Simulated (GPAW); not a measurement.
# A worked fit of the energy of slabs against their depth, with one run withheld: a (111) slab of Sr (cut from a parent of space group no. 225; 4 atoms in the cell)

```xyz
4
Lattice="4.2863 0.0000 0.0000 2.1432 3.7121 0.0000 0.0000 0.0000 24.4993" Properties=species:S:1:pos:R:3 pbc="T T T"
Sr     0.0000     0.0000     7.0000
Sr     2.1432     1.2374    10.4997
Sr     4.2863     2.4747    13.9995
Sr     0.0000     0.0000    17.4993
```
(The smallest cell of the table.)

Method of the run: PBE, GPAW PAW datasets PBE (gpaw-data 1.0.1) (plane waves; GPAW 25.7.0).

Base settings: mode = pw; ecut = 600 eV; xc = PBE; kpts = 4 4 1; mesh shift (steps) = 0 0 0; occupations.name = fermi-dirac; occupations.width = 0.1 eV; nbands = -7; convergence.density = 1e-05 e/electron; symmetry.symmorphic = false.

The starting cell has typed, rounded lattice constants, without a prior relaxation at this level. The slab is cut from that crystal, and its faces are unrelaxed. Its lattice was rescaled by up to half a per cent. Without a gap this mesh is coarse (it stands for a supercell whose shortest in-plane vector is 17 Å).

Deep slabs follow E = 2Aγ + N·e, so a straight line through E against N gives the surface energy without a separate bulk run; a round N·e is taken off to keep the numbers short. The area A is 15.911 Å².

```
atoms N  E − N·(-1.639 eV) (eV)
-------  ----------------------
4                        0.3455
5                             ?
6                        0.1741
7                        0.0878
8                        0.0020
```

Q: Fit the line to the 4 rows given and predict the withheld one.

A: Means: x̄ = 6.2500, ȳ = 0.15235. Σ(x − x̄)(y − ȳ) = -0.7515 and Σ(x − x̄)² = 8.750, so b = -0.08589 and a = ȳ − b·x̄ = 0.68916; γ = a/2A = 0.347 J/m² (unrelaxed) and e = -1.7249 eV per atom. The largest residual of the fitted rows is 0.00028. At x = 5 the line gives 0.2597 eV. The run gave 0.2593 eV, a miss of 0.0004 eV. The table is a window of a longer ladder. The rows were chosen because the form fits them, the withheld one included, so this shows the method and is no test of the form.

Left out of this page: 2 runs of the series outside the window shown, repeating another row's setting, or not comparable.
